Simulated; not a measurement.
# What uniaxial strain ε_xx = +1.80 % does to WSe2

The reference is WSe2 (space group P6_3/mmc, No. 194; a = 3.230 Å, c = 12.411 Å; layered, stacked along the Cartesian z axis). Axes: x lies along a and z along c of the hexagonal cell.

One thing is altered: the cell is stretched by 1.80 % along x with no lateral relaxation; the atoms relax in the strained cell.

Level of theory: PBEsol-D3(BJ), PAW, cutoff 420 eV, no spin-orbit coupling. Settings: 12×12×3 k-points, 0.05 eV Fermi–Dirac smearing.

| quantity | base | changed | shift |
|---|---|---|---|
| space group | P6_3/mmc (No. 194) | Cmcm (No. 63) | – |
| energy relative to the base (free energy F) | 0 meV/atom | +4.1 meV/atom | +4.1 meV/atom |
| band gap | 0.67 eV | 0.71 eV | +0.04 eV |
| gap character | indirect, Γ → k = (0.176, 0.176, 0) | indirect, Γ → k = (0.167, 0.167, 0) in the run's primitive reciprocal basis | – |
| smallest direct gap | 1.65 eV | 1.56 eV | -0.09 eV |
| hole mass | 1.5 mₑ along c, 0.60 mₑ across (at Γ) | 0.51 mₑ along x, 0.62 mₑ along y, 1.7 mₑ along z (at Γ) | – |
| valence-band top at Γ (three highest levels, from the VBM) | 0.00, -0.78, -1.48 eV | 0.00, -0.76, -1.38 eV | – |
| largest internal atomic displacement | – | 0.012 Å | – |
| stress (xx, yy, zz, yz, xz, xy; compression positive) | – | (-3.77, -0.73, -0.36, 0.00, 0.00, 0.00) GPa | – |

With W present, leaving out spin-orbit coupling can change the band edges. The base's conduction-band minimum was found on a fine band path, the strained cell's only on the 12×12×3 mesh, which can miss the true minimum, so the small rise of the gap is uncertain in size. Effective masses come from finite differences of ±0.01 Å⁻¹. Whether these cells are dynamically stable was not tested. k-point labels follow each cell's own Brillouin zone.
